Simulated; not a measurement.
A structure of PtSe2 on PtSe2 on PtSe2 (PtSe2 octahedral (1T); facing atoms over hollows or bridges) off equilibrium:

```yaml
crystal:
  lattice:
    - [3.70673, 0.00000, 0.00000]
    - [-1.85337, 3.21013, 0.00000]
    - [0.00000, 0.00000, 32.06000]
  atoms:
    - { symbol: Se, position: [0.66667, 0.33333, 0.28072] }
    - { symbol: Pt, position: [0.00000, 0.00000, 0.32158] }
    - { symbol: Se, position: [0.33333, 0.66667, 0.36245] }
    - { symbol: Se, position: [0.66667, 0.33333, 0.45914] }
    - { symbol: Pt, position: [0.00000, 0.00000, 0.50000] }
    - { symbol: Se, position: [0.33333, 0.66667, 0.54086] }
    - { symbol: Se, position: [0.66667, 0.33333, 0.63755] }
    - { symbol: Pt, position: [0.00000, 0.00000, 0.67842] }
    - { symbol: Se, position: [0.33333, 0.66667, 0.71928] }
```

Calculation: PBE+D3(BJ) (plane waves to 420 eV, PAW). Scalar-relativistic, without spin–orbit coupling. Its k-point mesh 9×9×1, Fermi–Dirac width 0.01 eV. A dipole correction is on.

Problem. What forces act on the atoms (eV/Å, in the order given)?

Solution. 
```csv
atom,Fx,Fy,Fz
Se1,0.000,0.000,-0.202
Pt2,0.000,0.000,0.156
Se3,0.000,0.000,0.215
Se4,0.000,0.000,-0.240
Pt5,0.000,0.000,0.000
Se6,0.000,0.000,0.240
Se7,0.000,0.000,-0.215
Pt8,0.000,0.000,-0.156
Se9,0.000,0.000,0.202
```
